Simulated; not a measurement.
Start from SnO₂ in the rutile structure (space group P4_2/mnm, No. 136; a = 4.828 Å, c = 3.238 Å). Axes: x, y, z lie along a, b, c of the conventional cell.

The values are results of PBE, PAW, 420 eV (no spin-orbit coupling), not measurements.

For the base:

| Item | Result |
|---|---|
| Valence-band top at Γ | 0.00, -0.74, -0.74 eV |

Now apply this change: the cell is stretched by 2.40 % along x with no lateral relaxation; the atoms relax in the strained cell.

Task: How does this affect the valence-band top at Γ and stress?

Result: The valence-band top at Γ (three highest levels, from the VBM) becomes 0.00, -0.67, -0.77 eV (base: 0.00, -0.74, -0.74 eV); the stress (xx, yy, zz, yz, xz, xy; compression positive) is (-4.74, -2.98, -2.85, 0.00, 0.00, 0.00) GPa.

The levels and masses belong to the bands next to the band gap. No phonon test of stability was made.
